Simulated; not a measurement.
SnO2 (rutile), {100} plane, cut in the gap of 0.55 Å between O and O layers, slip along <001>. One fault in a tilted periodic cell of 18 layers (14.483 Å high, held); atoms relax along the normal alone, which with the held height raises the peaks somewhat. Slip vector 3.238 Å long. k-points: Γ-centred 6×8×2 mesh; occupations: Fermi-Dirac, 0.050 eV; spin polarisation not allowed. Scalar-relativistic, no spin-orbit coupling.

**Question.** Predict the shape of the fault-energy line (peak, inner minima, steepest slope) from PBE run with an electronic-structure code.

**Answer.** 
* **highest fault energy on the line**: 2760 mJ/m² at 0.50 of the slip
* **inner minima (faults that can rest on this line)**: none on the points computed
* **steepest rise (ideal shear stress of rigid slip, from neighbouring points)**: 28 GPa
* **pressure of the held cell at the peak**: 3.95 GPa
(fraction of slip, γ (mJ/m²)): (0.000, 0); (0.083, 163); (0.167, 641); (0.250, 1359); (0.333, 2101); (0.417, 2597); (0.500, 2759); (0.583, 2596); (0.667, 2101); (0.750, 1359); (0.833, 641); (0.917, 163)
